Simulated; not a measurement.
Output of an unnamed-code run (abridged):

```
WARN basis.ecutwfc = 420 eV, the default
Pseudopotentials: kind: paw
Pseudopotential: Ni, paw, valence charge 18
Crystal: 6 atoms, lattice volume = 123.127 Å³
Basis set: ecut = 420 eV, 2341 PW (Γ), exchange–correlation on 36×48×288 points (8 copies of the dense FFT grid, shifted against one another)
Bands: 72, of which v1, the nominal top of the filled ones, is band 54 counted from 1 (53 counted from 0)
Symmetry: 16 space group operations
Space group: P4/nmm (ITA 129), of the structure as read, at distance tolerance 5.0e-5 Å
Magnetic group: BNS 129.411 (UNI 1071), of the structure as read, at distance tolerance 5.0e-5 Å
k-points: 21 of 121
Initial density: superposition of atomic densities (neutral atoms: chi_scale 0, normalization atom)
Starting moments: Σ|m| = 12 μB on 6 of 6 sites
Initial wavefunctions: pseudopotential atomic-orbital guess
Eigensolver: davidson
Functional: x = pbe(κ = 0.804, μ = 0.2195149727645171), c = pbe(β = 0.06672455060314922)
SCF iter   1: F=—  HF=-35032.811728 eV  |F-HF|=—  |Δ(HF+E_count)|=         —  Δρ=1.18e-1 (↑1.18e-1 ↓7.42e-2)  dr2=7.50e0  dr2_m=1.01e1  M=5.625 μB ∫|m|=6.000 μB  β_m=0.30  ethr=3.10e-3  ⟨swp⟩=10.0  Hψ=15014  notcnv=0  defer=47
Mixer restart at iter 1: flushing history
all-band conjugate gradients solve this SCF's bands
preconditioner: auto → LDOS
spin=Collinear: LDOS preconditioning applied to the charge; magnetization (m = ρ↑ − ρ↓) channel mixes plain (no charge-response kernel on spin).
SCF iter   2: F=—  HF=-35032.614286 eV  |F-HF|=—  |Δ(HF+E_count)|=   1.97e-1  Δρ=8.03e-2 (↑6.81e-2 ↓8.03e-2)  dr2=7.51e-1  dr2_m=6.16e0  M=5.198 μB ∫|m|=5.606 μB  β_m=0.56  ethr=3.10e-3  ⟨swp⟩=2.4  Hψ=4843  notcnv=0  defer=410
SCF iter   3: F=—  HF=-35037.441469 eV  |F-HF|=—  |Δ(HF+E_count)|=    4.83e0  Δρ=6.39e-2 (↑6.39e-2 ↓1.93e-2)  dr2=3.29e0  dr2_m=1.13e0  M=4.488 μB ∫|m|=5.020 μB  β_m=0.53  ethr=6.95e-4  ⟨swp⟩=4.0  Hψ=7369  notcnv=0  defer=421
SCF iter   4: F=—  HF=-35036.674789 eV  |F-HF|=—  |Δ(HF+E_count)|=   7.67e-1  Δρ=2.01e-2 (↑6.41e-3 ↓2.01e-2)  dr2=4.44e-1  dr2_m=7.56e-2  M=3.917 μB ∫|m|=4.498 μB  β_m=0.55  ethr=6.95e-4  ⟨swp⟩=3.2  Hψ=6762  notcnv=0  defer=410
SCF iter   5: F=—  HF=-35036.615830 eV  |F-HF|=—  |Δ(HF+E_count)|=   5.90e-2  Δρ=4.00e-3 (↑3.16e-3 ↓4.00e-3)  dr2=3.98e-2  dr2_m=3.20e-3  M=3.917 μB ∫|m|=4.489 μB  β_m=0.58  ethr=4.11e-4  ⟨swp⟩=2.6  Hψ=4786  notcnv=0  defer=413
SCF iter   6: F=—  HF=-35036.609464 eV  |F-HF|=—  |Δ(HF+E_count)|=   6.37e-3  Δρ=2.00e-3 (↑1.66e-3 ↓2.00e-3)  dr2=1.23e-2  dr2_m=4.64e-4  M=3.918 μB ∫|m|=4.480 μB  β_m=0.60  ethr=3.68e-5  ⟨swp⟩=2.4  Hψ=4768  notcnv=0  defer=417
SCF iter   7: F=—  HF=-35036.607113 eV  |F-HF|=—  |Δ(HF+E_count)|=   2.35e-3  Δρ=1.15e-3 (↑3.84e-4 ↓1.15e-3)  dr2=1.14e-3  dr2_m=5.43e-4  M=3.918 μB ∫|m|=4.474 μB  β_m=0.61  ethr=1.13e-5  ⟨swp⟩=2.0  Hψ=4459  notcnv=0  defer=417
   [... 2 lines left out ...]
SCF iter  10: F=—  HF=-35036.607000 eV  |F-HF|=—  |Δ(HF+E_count)|=   1.56e-5  Δρ=8.43e-5 (↑8.43e-5 ↓7.84e-5)  dr2=2.12e-5  dr2_m=4.08e-6  M=3.918 μB ∫|m|=4.470 μB  β_m=0.54  ethr=8.53e-8  ⟨swp⟩=2.4  Hψ=4783  notcnv=0  defer=417
SCF iter  11: F=—  HF=-35036.606994 eV  |F-HF|=—  |Δ(HF+E_count)|=   5.57e-6  Δρ=3.47e-5 (↑1.17e-5 ↓3.47e-5)  dr2=1.05e-6  dr2_m=4.88e-7  M=3.918 μB ∫|m|=4.470 μB  β_m=0.69  ethr=1.97e-8  ⟨swp⟩=2.3  Hψ=4567  notcnv=0  defer=417
SCF iter  12: F=—  HF=-35036.606996 eV  |F-HF|=—  |Δ(HF+E_count)|=   1.16e-6  Δρ=1.51e-5 (↑6.40e-6 ↓1.51e-5)  dr2=3.70e-7  dr2_m=7.01e-8  M=3.918 μB ∫|m|=4.470 μB  β_m=0.75  ethr=9.75e-10  ⟨swp⟩=2.1  Hψ=4372  notcnv=0  defer=417
SCF iter  13: F=—  HF=-35036.606996 eV  |F-HF|=—  |Δ(HF+E_count)|=   1.67e-7  Δρ=9.68e-6 (↑8.29e-6 ↓9.68e-6)  dr2=1.88e-7  dr2_m=2.44e-8  M=3.918 μB ∫|m|=4.470 μB  β_m=0.72  ethr=3.43e-10  ⟨swp⟩=2.0  Hψ=4233  notcnv=0  defer=417
SCF iter  14: F=—  HF=-35036.606996 eV  |F-HF|=—  |Δ(HF+E_count)|=  3.35e-10  Δρ=5.45e-6 (↑3.83e-6 ↓5.45e-6)  dr2=5.49e-8  dr2_m=2.80e-9  M=3.918 μB ∫|m|=4.470 μB  β_m=0.59  ethr=1.74e-10  ⟨swp⟩=2.5  Hψ=5348  notcnv=0  defer=417
SCF iter  15: F=-35036.606996 eV  HF=-35036.606996 eV  |F-HF|=2.03e-8  |Δ(HF+E_count)|=   1.44e-8  Δρ=2.82e-6 (↑1.77e-6 ↓2.82e-6)  dr2=2.29e-8  dr2_m=1.29e-9  M=3.918 μB ∫|m|=4.470 μB  ethr=5.09e-11  ⟨swp⟩=12.5  Hψ=17406  notcnv=0
SCF 1 converged in 15 iterations: F = -35036.606996 eV  dr2 = 2.29e-8
SCF converged after 15 iterations
Magnetization: 3.9178 μB (55.9589 up, 52.0411 down)
Absolute magnetization: 4.4762 μB (∫|ρ↑−ρ↓|, with the PAW one-centre terms)
Spin contamination: 0.0498 ħ² per cell (⟨S²⟩ above its minimum at these occupations)
Per-site moments (μB) at R_I (Å): [(0.6751115205168282, 1.0063387124999998), (0.7530951527398043, 1.0063387124999998), (0.6517609160137593, 1.0063387124999998), (0.6517609160137594, 1.0063387124999998), (0.7530951527398044, 1.0063387124999998), [...]
Free energy (F): -35036.606996 eV
Harris-Foulkes:  -35036.606996 eV  (|F-HF|=2.03e-8)
Internal energy: -35036.598446 eV  (E = F + TS)
E sigma→0 (E₀):  -35036.602721 eV
Entropy (-TS):   -0.008549 eV (-1.425 meV/atom)
Fermi energy:    7.245676 eV
--- Per-component energies (eV) ---
  E_band       = -2883.116502
  E_kinetic    = 2037.860947
  E_local      = -169486.894337  (includes V_loc(G=0)·N_el)
  E_nonlocal   = -701.443097
  E_hartree    = 84868.851233
  E_xc         = -676.011256
  E_vxc        = -872.076951  (∫ρ·V_xc dr)
  E_paw        = -9942.811892  (= ΣΔE_a)
  E_vpaw       = -3598.274677  (= ΣTr[D̂ρ^β])
  E_aug_tail   = 0.005354  (compensation charges beyond the density's cutoff)
  E_ewald      = 58863.844602
  E_smearing   = -0.008549  (= −TS)
  E_closure    = 0.000000  (closes the sum)
  Σ components = -35036.606996   (vs F -35036.606996, Δ=0.00e0)
--- Forces (eV/Å), atoms counted from 1 ---
  atom   1  Ni     0.00000000     0.00000000    -0.40914768
  atom   2  Ni     0.00000000     0.00000000    -0.03318867
  atom   3  Ni     0.00000000     0.00000000    -0.01200862
  atom   4  Ni     0.00000000     0.00000000     0.01200862
  atom   5  Ni     0.00000000     0.00000000     0.03318867
  atom   6  Ni     0.00000000     0.00000000     0.40914768
  max |Σ_I F_I| component: 0.00e0 eV/Å
--- Stress (GPa, compression-positive) ---
        2.545667       0.000000       0.000000
        0.000000       2.545667       0.000000
        0.000000       0.000000       3.123285
  P = ⅓ Tr σ = 2.7382 GPa (27.382 kbar)
  The stress holds the Pulay correction. Without it, at fixed plane waves, as pw.x and ABINIT print it: P = 2.6762 GPa
--- Band table (eV; the first three rows and the last of 42) ---
  k-point 0 ↑: bands = ["-96.5303", "-96.5282", "-96.4861", "-96.4600", "-96.1425", "-96.1425", "-57.0083", "-56.9750", "-56.8866", "-56.8378", "-56.8378", "-56.8290", "-56.8290", "-56.7960", "-56.7870", "-56.7870", "-56.7479", "-56.7479", [...]
  k-point 1 ↑: bands = ["-96.5286", "-96.5268", "-96.4847", "-96.4596", "-96.1414", "-96.1414", "-57.0041", "-56.9748", "-56.8941", "-56.8491", "-56.8356", "-56.8344", "-56.8274", "-56.8118", "-56.7863", "-56.7827", "-56.7587", "-56.7485", [...]
  k-point 2 ↑: bands = ["-96.5243", "-96.5230", "-96.4810", "-96.4586", "-96.1383", "-96.1383", "-56.9927", "-56.9757", "-56.9170", "-56.8797", "-56.8491", "-56.8390", "-56.8295", "-56.8232", "-56.7845", "-56.7843", "-56.7842", "-56.7501", [...]
  k-point 20 ↓: bands = ["-95.6400", "-95.6400", "-95.6230", "-95.6224", "-95.1881", "-95.1881", "-56.1768", "-56.1761", "-56.1477", "-56.1459", "-56.1041", "-56.0980", "-56.0747", "-56.0677", "-56.0529", "-56.0505", "-56.0401", "-56.0383", [...]
```

The structure:

```
CELL_PARAMETERS angstrom
      2.43961     0.00000     0.00000
     -2.43961     2.43961     0.00000
      0.00000     0.00000    20.68780
ATOMIC_POSITIONS crystal
  Ni 0.00000 0.00000 0.37401
  Ni 0.00000 0.50000 0.29003
  Ni 0.00000 0.00000 0.54200
  Ni 0.00000 0.50000 0.45800
  Ni 0.00000 0.00000 0.70997
  Ni 0.00000 0.50000 0.62599
```
Moments meant for the start (each program seeds them in its own way; μB, in the order of the atoms Ni Ni Ni Ni Ni Ni): 2.0 2.0 2.0 2.0 2.0 2.0.

Q: Reconstruct the input of this run.

A: Other spellings and defaults could give the same log, and not every line can be read from it. The input that was run (DFT, PBE, plane waves, PAW files):

Unnamed-code input:
```yaml
crystal:
  lattice:
    - [2.439609, 0.000000, 0.000000]
    - [-2.439609, 2.439609, 0.000000]
    - [0.000000, 0.000000, 20.687800]
  atoms:
    - { symbol: Ni, position: [0.000000, 0.000000, 0.374013], spin: 2.0 }
    - { symbol: Ni, position: [1.000000, 0.500000, 0.290026], spin: 2.0 }
    - { symbol: Ni, position: [0.000000, 0.000000, 0.541996], spin: 2.0 }
    - { symbol: Ni, position: [1.000000, 0.500000, 0.458004], spin: 2.0 }
    - { symbol: Ni, position: [0.000000, 0.000000, 0.709974], spin: 2.0 }
    - { symbol: Ni, position: [1.000000, 0.500000, 0.625987], spin: 2.0 }
kpoints:
  mp_grid: { grid: [11, 11, 1] }
hamiltonian:
  xc: pbe
  pseudopotentials: { paw: { folder: ./paw }, kind: paw }
magnetization:
  spin_polarized: true
scf:
  occupations: { method: gaussian, width: 0.05 eV }
output:
  forces: true
  eigenvalues: true
  stress: true
```

The starting cell comes from a database of computed structures (which also holds hypothetical and non-ambient phases and stackings), without a prior relaxation at this level. The slab is cut from that crystal, and its faces are unrelaxed. Its lattice was rescaled in the plane by a random factor within 2.5 % of one. The magnetic order is the one reached from the typed start; others were not searched systematically.

The unnamed code is an electronic-structure program.
